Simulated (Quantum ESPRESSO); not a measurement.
## Input and output of a self-consistent single point for TaF3 (Pm-3m, 4 atoms in the cell) (Quantum ESPRESSO)

Method of the run: PBEsol, PseudoDojo standard norm-conserving (PBESOL) pseudopotentials (plane waves; Quantum ESPRESSO).

Input:

```fortran
&CONTROL
  calculation = 'scf',
  outdir = './tmp',
  pseudo_dir = './',
  tprnfor = .true.,
  tstress = .true.,
/
&SYSTEM
  ibrav = 1,
  celldm(1) = 7.8738273572,
  nat = 4,
  ntyp = 2,
  ecutwfc = 85,
  occupations = 'smearing',
  smearing = 'gauss',
  degauss = 0.019992,
  nspin = 2,
  starting_magnetization(1) = 0.077,
/
&ELECTRONS
  conv_thr = 1.0d-10,
  mixing_beta = 0.3,
/
ATOMIC_SPECIES
Ta   180.9479  Ta.upf
F     18.9984  F.upf
ATOMIC_POSITIONS {crystal}
Ta    0.0000000000    0.0000000000    0.0000000000
F     0.0000000000    0.5000000000    0.0000000000
F     0.5000000000    0.0000000000    0.0000000000
F     0.0000000000    0.0000000000    0.5000000000
K_POINTS {automatic}
9 9 9  0 0 0
```

Output (repeated stretches shortened):

```
     G-vector sticks info
     --------------------
     sticks:   dense  smooth     PW     G-vecs:    dense   smooth      PW
     Sum        1685    1685    481                51627    51627    7809

     bravais-lattice index     =            1
     lattice parameter (alat)  =       7.8738  a.u.
     unit-cell volume          =     488.1549 (a.u.)^3
     number of atoms/cell      =            4
     number of atomic types    =            2
     number of electrons       =        34.00
     number of Kohn-Sham states=           21
     kinetic-energy cutoff     =      85.0000  Ry
     charge density cutoff     =     340.0000  Ry
     scf convergence threshold =      1.0E-10
     mixing beta               =       0.3000
     number of iterations used =            8  plain     mixing
     Exchange-correlation= PBESOL
                           (   1   4  10   8   0   0   0)

     crystal axes: (cart. coord. in units of alat)
               a(1) = (   1.000000   0.000000   0.000000 )
               a(2) = (   0.000000   1.000000   0.000000 )
               a(3) = (   0.000000   0.000000   1.000000 )

     reciprocal axes: (cart. coord. in units 2 pi/alat)
               b(1) = (  1.000000  0.000000  0.000000 )
               b(2) = (  0.000000  1.000000  0.000000 )
               b(3) = (  0.000000  0.000000  1.000000 )

     ./Ta.upf
     Pseudo is Norm-conserving + core correction, Zval = 13.0
     Using radial grid of 1432 points,  8 beta functions with:

     ./F.upf
     Pseudo is Norm-conserving + core correction, Zval =  7.0
     Using radial grid of  832 points,  5 beta functions with:

     atomic species   valence    mass     pseudopotential
     Ta               13.00   180.94790     Ta( 1.00)
     F                 7.00    18.99840     F ( 1.00)

     Starting magnetic structure
     atomic species   magnetization
     Ta              0.077
     F               0.000

     48 Sym. Ops., with inversion, found

   Cartesian axes

     site n.     atom                  positions (alat units)
         1        Ta     tau(   1) = (   0.0000000   0.0000000   0.0000000  )
         2        F      tau(   2) = (   0.0000000   0.5000000   0.0000000  )
         3        F      tau(   3) = (   0.5000000   0.0000000   0.0000000  )
         4        F      tau(   4) = (   0.0000000   0.0000000   0.5000000  )

     number of k points=    35  Gaussian smearing, width (Ry)=  0.0200
                       cart. coord. in units 2pi/alat
        k(    1) = (   0.0000000   0.0000000   0.0000000), wk =   0.0013717
        k(    2) = (   0.0000000   0.0000000   0.1111111), wk =   0.0082305
        k(    3) = (   0.0000000   0.0000000   0.2222222), wk =   0.0082305
   [... 32 lines left out ...]

     Dense  grid:    51627 G-vectors     FFT dimensions: (  48,  48,  48)

     Initial potential from superposition of free atoms

     starting charge      33.9991, renormalised to      34.0000

     Self-consistent Calculation

     iteration #  1     ecut=    85.00 Ry     beta= 0.30
     Davidson diagonalization with overlap
     ethr =  1.00E-02,  avg # of iterations =  2.3

     total energy              =    -277.63484488 Ry
     estimated scf accuracy    <       0.37519011 Ry

     total magnetization       =     0.91 Bohr mag/cell
     absolute magnetization    =     0.91 Bohr mag/cell

     iteration #  2     ecut=    85.00 Ry     beta= 0.30
     Davidson diagonalization with overlap
     ethr =  1.10E-03,  avg # of iterations =  2.1

     total energy              =    -277.69873147 Ry
     estimated scf accuracy    <       0.02192241 Ry

     total magnetization       =     0.89 Bohr mag/cell
     absolute magnetization    =     0.90 Bohr mag/cell

     iteration #  3     ecut=    85.00 Ry     beta= 0.30
     Davidson diagonalization with overlap
     ethr =  6.45E-05,  avg # of iterations =  5.3

     total energy              =    -277.70239968 Ry
     estimated scf accuracy    <       0.00783393 Ry

     total magnetization       =     0.96 Bohr mag/cell
     absolute magnetization    =     0.97 Bohr mag/cell

   [... 11 blocks of this kind left out ...]

     iteration # 15     ecut=    85.00 Ry     beta= 0.30
     Davidson diagonalization with overlap
     ethr =  5.86E-13,  avg # of iterations =  5.2

     total energy              =    -277.69968450 Ry
     estimated scf accuracy    <          1.1E-10 Ry

     total magnetization       =     0.00 Bohr mag/cell
     absolute magnetization    =     0.00 Bohr mag/cell

     iteration # 16     ecut=    85.00 Ry     beta= 0.30
     Davidson diagonalization with overlap
     ethr =  3.23E-13,  avg # of iterations =  3.0

     Magnetic moment per site  (integrated on atomic sphere of radius R)
     atom   1 (R=0.206)  charge=  8.4092  magn=  0.0000
     atom   2 (R=0.206)  charge=  6.6745  magn=  0.0000
     atom   3 (R=0.206)  charge=  6.6745  magn=  0.0000
     atom   4 (R=0.206)  charge=  6.6745  magn=  0.0000

     End of self-consistent calculation

 ------ SPIN UP ------------

          k = 0.0000 0.0000 0.0000 (  6451 PWs)   bands (ev):

   -63.2106 -29.7496 -29.7496 -29.7496 -20.0646 -19.7951 -19.7951  -1.9260
    -1.9260  -1.9260  -0.7646  -0.7646  -0.7646  -0.6803  -0.6803  -0.6803
     6.2432   6.2432   6.2432   7.1139   8.7518

          k = 0.0000 0.0000 0.1111 (  6483 PWs)   bands (ev):

   -63.2105 -29.7655 -29.7494 -29.7494 -20.0397 -19.7947 -19.7543  -2.1334
    -1.9167  -1.9167  -0.8653  -0.8015  -0.8015  -0.7058  -0.7058  -0.6909
     6.2495   6.3736   6.3736   7.2832   8.7604

   [... 33 blocks of this kind left out ...]

 ------ SPIN DOWN ----------

          k = 0.0000 0.0000 0.0000 (  6451 PWs)   bands (ev):

   -63.2106 -29.7496 -29.7496 -29.7496 -20.0646 -19.7951 -19.7951  -1.9260
    -1.9260  -1.9260  -0.7646  -0.7646  -0.7646  -0.6803  -0.6803  -0.6803
     6.2432   6.2432   6.2432   7.1139   8.7518

          k = 0.0000 0.0000 0.1111 (  6483 PWs)   bands (ev):

   -63.2105 -29.7654 -29.7494 -29.7494 -20.0397 -19.7947 -19.7543  -2.1334
    -1.9167  -1.9167  -0.8653  -0.8015  -0.8015  -0.7058  -0.7058  -0.6909
     6.2495   6.3736   6.3736   7.2832   8.7604

   [... 33 blocks of this kind left out ...]

     the Fermi energy is     7.1045 ev

!    total energy              =    -277.69968450 Ry
     estimated scf accuracy    <          1.3E-11 Ry
     smearing contrib. (-TS)   =      -0.00965272 Ry
     internal energy E=F+TS    =    -277.69003178 Ry

     The total energy is F=E-TS. E is the sum of the following terms:
     one-electron contribution =    -172.11523450 Ry
     hartree contribution      =      98.40996949 Ry
     xc contribution           =     -61.71261353 Ry
     ewald contribution        =    -142.27215323 Ry

     total magnetization       =     0.00 Bohr mag/cell
     absolute magnetization    =     0.00 Bohr mag/cell

     convergence has been achieved in  16 iterations

     Forces acting on atoms (cartesian axes, Ry/au):

     atom    1 type  1   force =     0.00000000    0.00000000    0.00000000
   [... zero for the other atoms too ...]

     Total force =     0.000000     Total SCF correction =     0.000000

          total   stress  (Ry/bohr**3)                   (kbar)     P=      -68.69
  -0.00046694   0.00000000   0.00000000          -68.69        0.00        0.00
   0.00000000  -0.00046694   0.00000000            0.00      -68.69        0.00
   0.00000000   0.00000000  -0.00046694            0.00        0.00      -68.69

   JOB DONE.
```

The run converged in 16 iterations.

The starting cell comes from a database of computed structures (which also holds hypothetical and non-ambient phases and stackings), without a prior relaxation at this level. The starting moments vanished: the run ended non-magnetic. This need not be the ground state: the unconverged iterations 3 to 5 (the third with 0.96 Bohr magnetons per cell) gave energies below the final one, so a magnetic state may lie lower. With a pressure of about -7 GPa the cell is away from its equilibrium volume at this level.

Cost on one core of a shared machine: roughly 4 min.
